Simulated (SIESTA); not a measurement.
## Several settings converged on β-Sn (2 atoms in the cell; Imma only because one atom is moved off its site)

```yaml
crystal:
  lattice:
    - [-2.92374, 2.92374, 1.59477]
    - [2.92374, -2.92374, 1.59477]
    - [2.92374, 2.92374, -1.59477]
  atoms:
    - { symbol: Sn, position: [0.26568, 0.76568, 0.50000] }
    - { symbol: Sn, position: [0.00000, 0.00000, 0.00000] }
```

Base method: GGA PBE, numerical atomic orbitals DZP, PseudoDojo PBE standard norm-conserving potentials (rewritten from UPF to PSML) (SIESTA).

Base settings: XC.functional = GGA; XC.authors = PBE; potentials = PseudoDojo PBE standard; PAO.BasisSize = DZP; PAO.EnergyShift = 0.01 Ry; MeshCutoff = 400 Ry; kgrid.MonkhorstPack = 6 6 6; OccupationFunction = MP; OccupationMPOrder = 0; ElectronicTemperature = 1160.45 K.

**The k-point mesh**

The second cell is the first with its lattice scaled by 0.98.

Only quantities that move along the ladder and can be compared are tabulated.

```tsv
kgrid.MonkhorstPack	free energy less the last step's (meV/atom)	energy of the compressed cell less the first (meV/atom)	pressure (GPa)	largest difference of a force vector from the last step's (eV/Å)
2 2 2	-300.67	67.00	4.36	0.068
4 4 4	43.44	43.85	2.54	0.008
6 6 6	7.16	45.00	2.71	0.007
7 7 7	-14.75	43.71	2.59	0.019
9 9 9	3.89	45.85	2.78	0.003
11 11 11	-1.15	46.18	2.80	0.003
14 14 14	2.07	45.36	2.73	0.001
15 15 15	0.76	45.63	2.76	0.006
19 19 19	0.00	45.33	2.73	0.000
```

Coarsest kgrid.MonkhorstPack that holds the free energy within 5 meV/atom of the last step, with all finer ones: 9 9 9; the step before is off by 15 meV/atom.

Coarsest kgrid.MonkhorstPack that holds the energy of the compressed cell less the first within 2 meV/atom of the last step, with all finer ones: 4 4 4; the step before is off by 22 meV/atom.

Coarsest kgrid.MonkhorstPack that holds the forces within 0.01 eV/Å: not settled: the last two steps still differ by 0.006 eV/Å, over half the tolerance, so the ladder does not show it.

The energy difference between the two cells stays within 1 meV/atom of the last step's from 9 9 9 on, the total only from 15 15 15 on: much of the error is common to both cells and cancels.

**The k-point mesh at a smearing width of 0.05 eV**

In this ladder: ElectronicTemperature = 580.23 K.

The second cell is the first with its lattice scaled by 0.98.

Only quantities that move along the ladder and can be compared are tabulated.

| kgrid.MonkhorstPack | free energy less the last step's (meV/atom) | energy of the compressed cell less the first (meV/atom) | pressure (GPa) | largest difference of a force vector from the last step's (eV/Å) |
|---|---|---|---|---|
| 4 4 4 | 43.94 | 43.76 | 2.52 | 0.011 |
| 5 5 5 | 2.99 | 50.07 | 3.18 | 0.008 |
| 6 6 6 | 7.68 | 44.76 | 2.65 | 0.004 |
| 7 7 7 | -13.96 | 43.53 | 2.59 | 0.032 |
| 9 9 9 | 4.24 | 45.79 | 2.78 | 0.002 |
| 13 13 13 | -1.47 | 45.06 | 2.69 | 0.004 |
| 16 16 16 | -0.56 | 45.30 | 2.73 | 0.000 |
| 23 23 23 | 0.00 | 45.43 | 2.73 | 0.000 |

Coarsest kgrid.MonkhorstPack that holds the pressure within 0.1 GPa of the last step, with all finer ones: 9 9 9; the step before is off by 0.14 GPa.

Coarsest kgrid.MonkhorstPack that holds the forces within 0.01 eV/Å of the last step, with all finer ones: 9 9 9; the step before is off by 0.032 eV/Å.

Coarsest kgrid.MonkhorstPack that holds the free energy within 5 meV/atom of the last step, with all finer ones: 9 9 9; the step before is off by 14 meV/atom.

The energy difference between the two cells stays within 1 meV/atom of the last step's from 9 9 9 on, the total only from 16 16 16 on: much of the error is common to both cells and cancels.

**The width of Gaussian smearing**

In this ladder: kgrid.MonkhorstPack = 10 10 10.

Narrow widths need finer meshes than wide ones, so the last steps can hold mesh noise.

Only quantities that move along the ladder and can be compared are tabulated; pressure and forces are left out, as mesh noise rules them at narrow widths.

| ElectronicTemperature | free energy less the last step's (meV/atom) |
|---|---|
| 11604.5 K | -120.37 |
| 5802.26 K | -28.14 |
| 3481.36 K | -9.21 |
| 2320.9 K | -3.42 |
| 1160.45 K | 0.00 |

Widest ElectronicTemperature that holds the free energy within 5 meV/atom: not settled: the last two steps still differ by 3.4 meV/atom, over half the tolerance, so the ladder does not show it.

On the base run: the starting cell has typed, rounded lattice constants, without a prior relaxation at this level. Its lattice was rescaled by up to half a per cent. One atom was moved a little off its site on purpose. Values carry the incompleteness of an atom-centred basis.

Left out of this page: 2 runs of the series outside the window shown, repeating another row's setting, or not comparable.
